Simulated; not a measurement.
**VBiO4: pressure series**

The parent structure is VBiO$_{4}$ (space group I4_1/a, No. 88).

```xyz
12
Lattice="-2.5831 2.5831 5.8897 2.5831 -2.5831 5.8897 2.5831 2.5831 -5.8897" Properties=species:S:1:pos:R:3 pbc="T T T"
Bi     0.0000     2.5831     2.9449
Bi     0.0000     0.0000     0.0000
V      2.5831     0.0000     2.9449
V      0.0000     0.0000     5.8897
O      3.2979    -1.2871     3.8647
O      1.8684     1.2871     3.8647
O      1.2871     0.7147     6.8095
O      1.2960     1.8684     0.9198
O     -0.7147     1.2871     4.9699
O      3.2979     1.2960    -0.9198
O      1.2960    -0.7147     2.0250
O      3.8703     0.7147     2.0250
```

Cell and atoms are relaxed at each pressure.

Computed with Kohn–Sham DFT with the PBE functional, run with PAW and 420 eV plane waves, scalar-relativistic without spin-orbit coupling.

| pressure (GPa) | volume per atom (Å³/atom) |
|---|---|
| -2 | 13.325 |
| -1 | 13.209 |
| 0 | 13.100 |
| 0.9 | ? |
| 2.1 | 12.887 |
| 4.5 | 12.665 |
| 9 | 12.299 |

Fit the third-order Birch–Murnaghan form P(V) = (3B₀/2)[(V₀/V)^(7/3) − (V₀/V)^(5/3)]·[1 + (3/4)(B₀′ − 4)((V₀/V)^(2/3) − 1)] (squares taken in P) to the rows shown and predict the withheld row.

Least squares on the printed values gives V₀ = 13.100 Å³/atom, B₀ = 123 GPa, B₀′ = 4.7; this predicts 13.006 Å³/atom, and the run gives 13.006 Å³/atom, in agreement.

Load acts through the strain it causes; cell and atoms are relaxed under it. Whether these cells are dynamically stable was not tested. Competing high-pressure phases were not computed. Starting moments died away, wholly or in part, for the base; another magnetic solution may exist. The final runs are not spin-polarised.
